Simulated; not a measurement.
A stack in vacuum: Co-slab (1×1) on hBN (1×1), started at antiparallel, shifted by (1/3,2/3) (facing atoms over hollows or bridges; layers strained to one cell; started ferromagnetic); the local minimum reached from a spacing of 3.1 Å, and another start can end elsewhere.

Computed with PBE+D3(BJ) (plane waves to 420 eV, PAW). Spin–orbit coupling is left out. Its k-point mesh 21×21×1, Fermi–Dirac width 0.05 eV. A dipole correction is on.

Predict its spacing, binding and band alignment.


```
Item                                                                                                                                                        Result
--------------------------------------------------------------------------------------------------------------  --------------------------------------------------
gap between facing atomic planes                                                                                                                            3.33 Å
step of the vacuum level across the stack (top less bottom)                                                                                               +0.76 eV
in-plane strain of Co-slab against the same thin slab relaxed alone                                                                                         +2.6 %
interaction energy of the frozen layers                                                                                                               -25.3 meV/Å²
end of the close start of the same cell                                                                         spacing 3.32 Å, energy 0.0 meV/Å² against this one
interaction energy without the D3 term at this geometry                                                                                                +4.0 meV/Å²
work functions of the lower and upper faces                                                                                                       4.17 and 4.93 eV
electron and hole barriers of hBN, by shifting the isolated sheet's edges rigidly with the potential inside it                                    2.94 and 1.74 eV
work function of the free Co-slab face                                                                                                                     4.91 eV
electron barrier by the Schottky–Mott rule, from the layers frozen as in the stack                                                                         3.81 eV
```
